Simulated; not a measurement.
Start from Ba in the bcc (W type) structure (space group Im-3m, No. 229; relaxed with 0.1 eV smearing).

```
Ba
1.0
   -2.51207     2.51207     2.51207
    2.51207    -2.51207     2.51207
    2.51207     2.51207    -2.51207
Ba
1
Direct
  0.00000   0.00000   0.00000
```

Cartesian axes are those of the cell as printed.

Computed with PBE, spin-orbit coupling left out.

Strains are applied to the cell and any free atomic positions relax.

One change was made to it. Results:

| quantity | base | after |
|---|---|---|
| energy relative to the base (free energy F) | 0 meV/atom | +46 meV/atom |
| pressure | 0.0 GPa | 1.7 GPa |
| band gap | zero | zero |

**Question.** Name the change that was made.
A. tensor shear ε_xy = −0.71 %
B. isotropic strain −5.22 %
C. isotropic strain +0.99 %
D. uniaxial strain ε_yy = −1.96 %

**Answer.** B, isotropic strain −5.22 %. For comparison, the energy relative to the base in the other runs: uniaxial strain ε_yy = −1.96 % gives +0.9 meV/atom; tensor shear ε_xy = −0.71 % gives +0.4 meV/atom; isotropic strain +0.99 % gives +1.5 meV/atom.

No phonon test of stability was made. The base started in Cmcm and relaxed to Im-3m at this level.
